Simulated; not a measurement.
By hand: energy change on adding Cl to slab B from Cl2 (gas)

We look at the energy change on adding Cl to slab B from Cl2 (gas). Reaction: cell B + 1/2 Cl2 (gas) → cell A. A negative value means that the right-hand side lies lower.

A: a slab of Al2Cu (I4/mcm) cut along (110), 19 atoms, oblique cell of 4.93 × 4.88 Å (20.9 Å²), symmetry Cmm2 within 0.02 Å, 13.7 Å thick under 16 Å of vacuum, in-plane vectors held at the crystal's; planes from bottom to top: Al2 | Al | Cu2 | Al | Al2 | Al | Cu2 | Al | Al2 | Al | Cu2 | Al | Cl, its two faces unlike (dipole correction applied); added, foreign or displaced atoms, above the top plane: Cl bound to 1 Al at 2.12 Å; against B it holds Cl more, on a cell with two atoms a plane. Spin state of A with PBE: run without spin.

B: a slab of Al2Cu (I4/mcm) cut along (110), 18 atoms, oblique cell of 4.93 × 4.88 Å (20.9 Å²), symmetry Cmm2 within 0.02 Å, 11.2 Å thick under 16 Å of vacuum, in-plane vectors held at the crystal's; planes from bottom to top: (Al2 | Al | Cu2 | Al) × 3; all atoms within 0.5 Å of the crystal's sites, in a cell too small to show a reconstruction; spin state with PBE: run without spin.

Method: PAW, neutral cells at 0 K with nuclei at rest, on structures from PBE. The program runs with its PAW set soft_1. Other levels take these structures. The lattices are those relaxed with PBE, so at other levels the solids can be strained, which adds to the spread. A dispersion term (D3(BJ), or D4 for r2SCAN) was computed beside these levels and is taken off wherever the name lacks it. Space groups of crystals are read within 0.01 Å. The d electrons get no Hubbard U. Cell A has symmetry Cmm2 within 0.02 Å and got no random move, so less symmetric positions, which may lie lower, weren't tried.

Total energies of the cells in eV, at zero smearing width. They compare only within one column; the weights balance every element.

```tsv
cell	atoms	weight	PBE	PBE+D3(BJ)
A: Al2Cu(110) slab with Cl	19	+1	-47282.75259	-47288.84035
B: Al2Cu(110) slab	18	−1	-46201.24839	-46207.17813
Cl2 (gas)	2	−1/2	-2158.88823	-2158.91673
```

PBE: (-47282.75259) − (-46201.24839) − 1/2 × (-2158.88823) = -2.060 eV.

PBE+D3(BJ): (-47288.84035) − (-46207.17813) − 1/2 × (-2158.91673) = -2.204 eV.

What follows from the PBE value: Per mole of the reaction as written, -2.060 eV × 96.485 = -198.8 kJ.
